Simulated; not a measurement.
**Fluorite HgF2**

These are r²SCAN0 (plane waves, PAW) values and carry that method's errors.

Run with plane-wave cutoff 520 eV, 8×8×8 k mesh, Fermi–Dirac smearing 0.01 eV, scalar-relativistic PAW data made under PBE.

Cell (measured lattice):

```
CELL_PARAMETERS angstrom
      0.00000     2.77000     2.77000
      2.77000     0.00000     2.77000
      2.77000     2.77000     0.00000
ATOMIC_POSITIONS crystal
  Hg 0.00000 0.00000 0.00000
  F  0.25000 0.25000 0.25000
  F  0.75000 0.75000 0.75000
```

- band gap: 4.04 eV (on the SCF k mesh)

Note: cell and atoms aren't relaxed at this level (pressure -1.8 GPa).

Spin–orbit coupling is not included.

Static lattice: no zero-point or thermal effects.

The result took roughly 3 core-minutes.
